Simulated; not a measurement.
Base system: PtS₂ in the CdI2 type structure (space group P-3m1, No. 164; a = 3.560 Å, c = 4.382 Å; relaxed with 0.1 eV smearing; at this level the layers are drawn together far more closely than in real PtS₂, and the bands overlap, whereas the real crystal is a semiconductor with weakly bound layers). Axes: x lies along a and z along c of the hexagonal cell.

Level of theory: PBEsol-D3(BJ) (PAW; 420 eV plane waves; no spin-orbit coupling), earlier PAW set.

Now apply this change: biaxial strain −3.32 %, plane normal [001], relaxed out of plane (Cartesian); in-plane vectors clamped, the third vector and the atoms free.

Problem. How does this affect the out-of-plane strain and in-plane stress?

Solution. The out-of-plane strain is +4.26 %; the mean in-plane stress (compression positive) amounts to +9.9 GPa.

Stability against distortions was not tested. All final runs are without spin polarisation.
